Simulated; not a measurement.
# SrHfO3, pressure series

The reference is SrHfO₃ in the cubic perovskite structure (space group Pm-3m, No. 221).

```yaml
crystal:
  lattice:
    - [4.10580, 0.00000, 0.00000]
    - [0.00000, 4.10580, 0.00000]
    - [0.00000, 0.00000, 4.10580]
  atoms:
    - { symbol: Sr, position: [0.50000, 0.50000, 0.50000] }
    - { symbol: Hf, position: [0.00000, 0.00000, 0.00000] }
    - { symbol: O, position: [0.00000, 0.50000, 0.00000] }
    - { symbol: O, position: [0.50000, 0.00000, 0.00000] }
    - { symbol: O, position: [0.00000, 0.00000, 0.50000] }
```

Cell and atoms are relaxed at each pressure.

The values are results of PBEsol (PAW; 420 eV plane waves; no spin-orbit coupling), not measurements.

```csv
pressure (GPa),volume per atom (Å³/atom)
-2,14.009
-1,13.925
0,13.843
0.3,13.819
0.7,13.788
1.5,13.724
3,?
5,13.467
7.5,13.297
```

Fit the third-order Birch–Murnaghan form P(V) = (3B₀/2)[(V₀/V)^(7/3) − (V₀/V)^(5/3)]·[1 + (3/4)(B₀′ − 4)((V₀/V)^(2/3) − 1)] (squares taken in P) to the rows shown and predict the withheld row.

Least squares on the printed values gives V₀ = 13.843 Å³/atom, B₀ = 172 GPa, B₀′ = 4.1; this predicts 13.611 Å³/atom, and the run gives 13.611 Å³/atom, in agreement.

Load acts through the strain it causes; cell and atoms are relaxed under it. No phonon test of stability was made. No other phases were tried under pressure. Many cubic perovskites are stable only at high temperature; tilts and polar distortions were not tested.
